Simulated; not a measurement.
A structure of MgI2 on MgI2 (MgI2 octahedral (1T); facing atoms over hollows or bridges) off equilibrium:

```
CELL_PARAMETERS angstrom
      4.13330     0.00000     0.00000
     -2.06665     3.57955     0.00000
      0.00000     0.00000    28.10000
ATOMIC_POSITIONS crystal
  I  0.66667 0.33333 0.32028
  Mg 0.00000 0.00000 0.38078
  I  0.33333 0.66667 0.44128
  I  0.83333 0.66667 0.55872
  Mg 0.16667 0.33333 0.61922
  I  0.50000 0.00000 0.67972
```

The numbers are results of PBE+D3(BJ) (plane waves to 420 eV, PAW), not measurements. Spin–orbit coupling is left out. Its k-point mesh 9×9×1, Fermi–Dirac width 0.01 eV. A dipole correction is on.

What forces act on the atoms (eV/Å, in the order given)?


```tsv
atom	Fx	Fy	Fz
I1	0.000	-0.003	0.105
Mg2	0.000	-0.007	-0.002
I3	0.000	0.014	-0.266
I4	0.000	-0.014	0.266
Mg5	0.000	0.007	0.003
I6	0.000	0.003	-0.105
```
